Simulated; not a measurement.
The starting structures come from a database of crystals and need not be the phases stable at ambient conditions.

 Where the default PAW files enter, the runs use the earlier of the program's two default sets.

**Evanescent states of KHF2 (I4/mcm, not sure to be the ambient phase, 8 atoms a cell, 13.7 Å³ an atom) along the normal of (001)**

Method: r2SCAN (plane waves, PAW).

The gap is the functional's own, uncorrected, and κ follows it; spin-orbit coupling is left out.

Energies count from the valence-band top; κ is the least over a 6×6 mesh across the current.

```json
[
 {"E (eV)": "0.17", "κ (1/Å)": "0.469", "where": "Γ"},
 {"E (eV)": "0.53", "κ (1/Å)": "0.524", "where": "Γ"},
 {"E (eV)": "0.88", "κ (1/Å)": "0.563", "where": "Γ"},
 {"E (eV)": "1.23", "κ (1/Å)": "0.590", "where": "Γ"},
 {"E (eV)": "1.57", "κ (1/Å)": "0.610", "where": "Γ"},
 {"E (eV)": "1.93", "κ (1/Å)": "…", "where": "Γ"},
 {"E (eV)": "2.27", "κ (1/Å)": "…", "where": "Γ"},
 {"E (eV)": "2.62", "κ (1/Å)": "…", "where": "Γ"},
 {"E (eV)": "2.98", "κ (1/Å)": "…", "where": "Γ"},
 {"E (eV)": "3.33", "κ (1/Å)": "…", "where": "Γ"},
 {"E (eV)": "3.67", "κ (1/Å)": "…", "where": "Γ"},
 {"E (eV)": "4.03", "κ (1/Å)": "…", "where": "Γ"},
 {"E (eV)": "4.38", "κ (1/Å)": "…", "where": "Γ"},
 {"E (eV)": "4.72", "κ (1/Å)": "…", "where": "Γ"},
 {"E (eV)": "5.08", "κ (1/Å)": "…", "where": "Γ"},
 {"E (eV)": "5.42", "κ (1/Å)": "…", "where": "Γ"},
 {"E (eV)": "5.78", "κ (1/Å)": "…", "where": "Γ"},
 {"E (eV)": "6.12", "κ (1/Å)": "0.464", "where": "Γ"},
 {"E (eV)": "6.47", "κ (1/Å)": "0.422", "where": "Γ"},
 {"E (eV)": "6.83", "κ (1/Å)": "0.371", "where": "Γ"},
 {"E (eV)": "7.17", "κ (1/Å)": "0.306", "where": "Γ"},
 {"E (eV)": "7.53", "κ (1/Å)": "0.214", "where": "Γ"}
]
```

**Question.** Fill in the missing entries.

**Answer.** 
- 1.93, κ (1/Å): 0.622
- 2.27, κ (1/Å): 0.630
- 2.62, κ (1/Å): 0.633
- 2.98, κ (1/Å): 0.632
- 3.33, κ (1/Å): 0.628
- 3.67, κ (1/Å): 0.620
- 4.03, κ (1/Å): 0.609
- 4.38, κ (1/Å): 0.594
- 4.72, κ (1/Å): 0.576
- 5.08, κ (1/Å): 0.555
- 5.42, κ (1/Å): 0.529
- 5.78, κ (1/Å): 0.499
